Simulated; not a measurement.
Start of a relaxation of fcc Al (1 1 1) on alpha Ga2O3 (0 0 1) (film strained to the substrate, faces as cut), prepared with a machine-learned potential:

```
CELL_PARAMETERS angstrom
      5.05783     0.00000     0.00831
     -2.52892     4.38021    -0.06638
      1.30548     1.10246    23.67003
ATOMIC_POSITIONS crystal
  Ga 0.90061 0.89665 0.22948
  Ga 0.60699 0.24291 0.12943
  Ga 0.24275 0.57003 0.20294
  Ga 0.54673 0.22225 0.29851
  O  0.62055 0.90653 0.16800
  O  0.23900 0.22131 0.16852
  O  0.52551 0.56082 0.26453
  O  0.22463 0.86304 0.26346
  O  0.92101 0.25595 0.26348
  O  0.91555 0.60313 0.16863
  Ga 0.50141 0.20253 0.42000
  Ga 0.20457 0.55167 0.32445
  Ga 0.84638 0.87186 0.39360
  Ga 0.15541 0.53143 0.49251
  O  0.22251 0.21196 0.35963
  O  0.82769 0.51601 0.35834
  O  0.12053 0.85936 0.45450
  O  0.82761 0.18226 0.45439
  O  0.52448 0.56238 0.45500
  O  0.52474 0.90947 0.35958
  Ga 0.27288 0.61264 0.04075
  Ga 0.79290 0.86394 0.51331
  Ga 0.39264 0.14730 0.58233
  Ga 0.95065 0.93313 0.11035
  O  0.76872 0.53931 0.56412
  O  0.42134 0.83338 0.54578
  O  0.93561 0.26871 0.07626
  O  0.64775 0.61514 0.06214
  O  0.31189 0.96407 0.07564
  O  0.10229 0.21001 0.54757
  Al 0.08486 0.23634 0.67004
  Al 0.84945 0.61790 0.63940
  Al 0.46114 0.86524 0.67009
  Al 0.08938 0.57818 0.76435
  Al 0.75503 0.89301 0.76569
  Al 0.42274 0.24082 0.75932
  Al 0.04137 0.87758 0.86152
  Al 0.71998 0.22816 0.85478
  Al 0.38831 0.55746 0.86370
  Al 0.99947 0.22616 0.95334
  Al 0.75619 0.59862 0.98611
  Al 0.38315 0.98847 0.95311
```

The numbers are results of PBE (plane waves to 420 eV, PAW), not measurements. Scalar-relativistic, without spin–orbit coupling; the runs are not spin-polarised. Its k-point mesh 6×6×1, Fermi–Dirac width 0.05 eV.

Held fixed: cell quantities a, b, gamma; free forces relaxed under 0.04 eV/Å.

**Question.** What does it relax into, and how much energy is released?

**Answer.** The energy falls by 0.337 eV, and the end has space group P1.

```
CELL_PARAMETERS angstrom
      5.05782    -0.00042    -0.01293
     -2.52893     4.37944    -0.10526
      1.20573     0.83717    23.84200
ATOMIC_POSITIONS crystal
  Ga 0.87117 0.85715 0.22987
  Ga 0.57174 0.19438 0.13156
  Ga 0.21173 0.52854 0.20366
  Ga 0.52303 0.19037 0.29857
  O  0.58496 0.86007 0.16856
  O  0.21050 0.17961 0.16949
  O  0.49993 0.52626 0.26512
  O  0.19786 0.82747 0.26407
  O  0.89398 0.22048 0.26349
  O  0.88399 0.56557 0.16887
  Ga 0.49079 0.18246 0.41975
  Ga 0.18355 0.52187 0.32487
  Ga 0.83266 0.84933 0.39359
  Ga 0.15249 0.52130 0.49207
  O  0.20422 0.18547 0.35948
  O  0.81006 0.48954 0.35828
  O  0.11127 0.84402 0.45474
  O  0.82264 0.17043 0.45400
  O  0.51706 0.54588 0.45473
  O  0.50753 0.88348 0.35986
  Ga 0.23482 0.56321 0.04615
  Ga 0.79427 0.85792 0.51284
  Ga 0.41114 0.15982 0.57700
  Ga 0.91524 0.88763 0.11049
  O  0.78394 0.55587 0.56678
  O  0.42781 0.83506 0.54297
  O  0.90187 0.22822 0.08113
  O  0.63131 0.59407 0.05572
  O  0.27843 0.92843 0.07556
  O  0.10263 0.21046 0.54737
  Al 0.14316 0.30422 0.67057
  Al 0.82827 0.62507 0.64375
  Al 0.49333 0.95020 0.67200
  Al 0.14329 0.65315 0.76556
  Al 0.81513 0.98522 0.76619
  Al 0.48927 0.33297 0.76036
  Al 0.12675 0.97806 0.85670
  Al 0.78347 0.31985 0.85812
  Al 0.46263 0.64770 0.86237
  Al 0.06165 0.27905 0.95065
  Al 0.72841 0.61964 0.97894
  Al 0.40839 0.97761 0.95285
```
